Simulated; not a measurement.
## The 1x1 (0001) surface of hcp Re

All values below come from PBE (plane waves to 420 eV, PAW).

Set-up: 16 atoms, 6.5 Å thick at the start (thin: gaps and levels are the slab's own); mesh 6x6x1; 0.1 eV smearing; dipole correction on; 2x2 cell of four layers, whose spacings were already relaxed at the start, so no atom moved; held to the start's symmetry, so lower structures may exist; no spin, no spin-orbit, no U.

```yaml
work_function_of_the_top_face: 4.96 eV
cost: about 70 core-seconds (a rough figure)
```
